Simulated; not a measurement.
Take CaS in the rock salt structure (space group Fm-3m, No. 225) as the base.

```
CaS
1.0
    0.00000     2.85601     2.85601
    2.85601     0.00000     2.85601
    2.85601     2.85601     0.00000
Ca S
1 1
Direct
  0.00000   0.00000   0.00000
  0.50000   0.50000   0.50000
```

Cartesian axes are those of the cell as printed.

Method: PBE, scalar-relativistic without spin-orbit coupling.

Before the change:

Band gap: 2.38 eV

Perturbation: compressive biaxial strain of 1.25 % in the plane normal to [111], as in epitaxy on a mismatched substrate; the out-of-plane cell vector and the atoms relax.

How does this affect the band gap?

The band gap decreases by 0.076 eV, from 2.38 eV to 2.31 eV.

Predict the new out-of-plane strain.

The out-of-plane strain is +0.84 %.

Estimate the effect on the in-plane stress.

The mean in-plane stress (compression positive) is +1.5 GPa.

Stability against distortions was not tested.
